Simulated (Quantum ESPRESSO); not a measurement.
Sensitivity of a calculation on Y5Si3C (P6_3/mcm, 18 atoms in the cell) to its settings

```
Y5Si3C
1.0
    8.49101     0.00000     0.00000
   -4.24551     7.35343     0.00000
    0.00000     0.00000     6.49771
Y Si C
10 6 2
Cartesian
  0.00000   4.90229   3.24885
  4.24551   2.45114   3.24885
  4.24551   2.45114   0.00000
  0.00000   4.90229   0.00000
  6.59310   0.00000   1.62443
  1.89791   0.00000   4.87328
  3.29655   5.70979   4.87328
  0.94896   1.64364   1.62443
 -3.29655   5.70979   1.62443
 -0.94896   1.64364   4.87328
  3.47265   0.00000   1.62443
  5.01836   0.00000   4.87328
  1.73633   3.00741   4.87328
  2.50918   4.34603   1.62443
 -1.73633   3.00741   1.62443
 -2.50918   4.34603   4.87328
  0.00000   0.00000   3.24885
  0.00000   0.00000   0.00000
```

Base run A: Quantum ESPRESSO with PBEsol, GBRV 1.5 ultrasoft (PBESOL) pseudopotentials, self-consistent single point.

Its settings: ecutwfc = 40 Ry; ecutrho = 320 Ry; occupations = smearing; smearing = marzari-vanderbilt; degauss = 0.0147 Ry; potentials = {Y: y_pbesol_v1.4.uspp.F.UPF, Si: si_pbesol_v1.uspp.F.UPF, C: c_pbesol_v1.2.uspp.F.UPF}; K_POINTS = automatic 3 3 3 0 0 0; conv_thr = 1e-11 Ry; mixing_beta = 0.4.

The starting cell comes from a database of computed structures (which also holds hypothetical and non-ambient phases and stackings), without a prior relaxation at this level. Its lattice was rescaled by a random factor within 2.5 % of one. In the base run, with a pressure of about -4 GPa the cell is away from its equilibrium volume at this level.

ΔF is the free energy per atom less that of run A. A dash stands where there is no value to compare (another energy zero or no entropy term, no result, no spin, no clean gap, or a mesh too coarse for one). Absolute energies have different zeros for different potentials, functionals, Hubbard and dispersion terms and are not compared across them.

Run A gave: pressure (GPa) -4.33; largest force (eV/Å) 0.277; k-points 6.

Runs:
- B: ecutwfc: 40 Ry → 80 Ry; ecutrho: 320 Ry → 640 Ry
- C: conv_thr: 1e-11 Ry → 0.0073 Ry
- D: K_POINTS: automatic 3 3 3 0 0 0 → automatic 3 3 4 1 1 1
- E: nosym: default → true
- F: ecutwfc: 40 Ry → 85 Ry; ecutrho: 320 Ry → default; pseudopotentials: {Y: y_pbesol_v1.4.uspp.F.UPF, Si: si_pbesol_v1.uspp.F.UPF, C: c_pbesol_v1.2.uspp.F.UPF} → {Y: Y.upf, Si: Si.upf, C: C.upf} [PseudoDojo fully relativistic norm-conserving (PBESOL)]
- G: nbnd: default → 71 [just enough bands to hold the valence electrons, with none to spare for the partial occupations of a metal]
- H: degauss: 0.0147 Ry → 0.002205 Ry; K_POINTS: automatic 3 3 3 0 0 0 → automatic 4 4 4 0 0 0
- I: vdw_corr: default → grimme-d3; dftd3_version: default → 3; dftd3_threebody: default → false [PBEsol-D3(0)]
- J: mixing_beta: 0.4 → 0.5; mixing_mode: default → local-TF
- K: pseudopotentials: {Y: y_pbesol_v1.4.uspp.F.UPF, Si: si_pbesol_v1.uspp.F.UPF, C: c_pbesol_v1.2.uspp.F.UPF} → {Y: y_pbe_v1.4.uspp.F.UPF, Si: si_pbe_v1.uspp.F.UPF, C: c_pbe_v1.2.uspp.F.UPF}; input_dft: default → vdw-df-cx [vdW-DF-cx]
- L: mixing_ndim: default → 2

Question: What does run G change against A?

Answer: The free energy rises by 6.4 meV/atom, the pressure moves little (-4.33 to -4.31 GPa) and the largest force goes from 0.277 to 0.168 eV/Å.

Question: What does run K change against A?

Answer: The pressure goes from -4.33 to -3.84 GPa and the largest force goes from 0.277 to 0.214 eV/Å.

Question: What does run H change against A?

Answer: The free energy rises by 6.5 meV/atom, the pressure stays near -4.26 GPa while the zz stress (positive for compression) goes from -4.94 to -4.50 GPa and the largest force goes from 0.277 to 0.220 eV/Å.

```tsv
run	ΔF (meV/atom)	pressure (GPa)	largest force (eV/Å)	k-points
A	0.00	-4.33	0.277	6
B	-4.7	-4.26	0.280	6
C	0.56	-4.10	0.062	6
D	2.7	-4.31	0.304	8
E	0.00	-4.33	0.277	14
F	–	-4.18	0.265	6
G	6.4	-4.31	0.168	6
H	6.5	-4.26	0.220	12
I	–	-5.86	0.301	6
J	0.00	-4.33	0.277	6
K	–	-3.84	0.214	6
L	0.00	-4.33	0.277	6
```
